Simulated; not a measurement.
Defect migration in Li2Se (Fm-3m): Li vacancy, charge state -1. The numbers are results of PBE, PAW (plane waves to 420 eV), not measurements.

Cell of 96 host sites held at the relaxed PBE lattice; the Γ point alone; Fermi-Dirac width 0.01 eV, spin-restricted; finite-size errors left in. No zero-point or tunnelling terms. The charge state is imposed; whether it is stable for some Fermi level was not computed. Forms of the defect that were not tried may lie lower.

The step: one Li atom jumps into the vacancy from a nearby Li site; the atom moves 2.64 Å along (0.00, 0.00, -0.44) of the unit cell; the moving atom starts with neighbours 4 Li at 3.01, Li at 3.18; 2 Se at 2.55, 2 Se at 2.70 Å and ends with 3 Li at 3.01, Li at 3.01, Li at 3.18; 2 Se at 2.55, 2 Se at 2.70 Å. On the band's own sampling the forward barrier is 0.30 eV. Harmonic modes of the moving Li atom alone, all others held, come from finite differences of 0.015 Å. The program found a first-order saddle point.

### Question
Give the atom's modes at both geometries.

### Answer
start 7.6, 7.9, 10.7 THz; saddle point 4.1i, 3.6 and 16.4 THz.

### Question
What attempt frequency and zero-point change of the barrier follow from these modes alone, and what classical rate at 700 K?

### Answer
ν = (7.6 × 7.9 × 10.7) / (3.6 × 16.4) ≈ 11 THz. The zero-point energy changes the barrier by h/2 × (20.0 − 26.2) THz = -0.013 eV. The classical rate is ν exp(−0.30/0.0603) ≈ 8e10 s⁻¹. One atom's modes give a rough prefactor, not that of the whole cell.
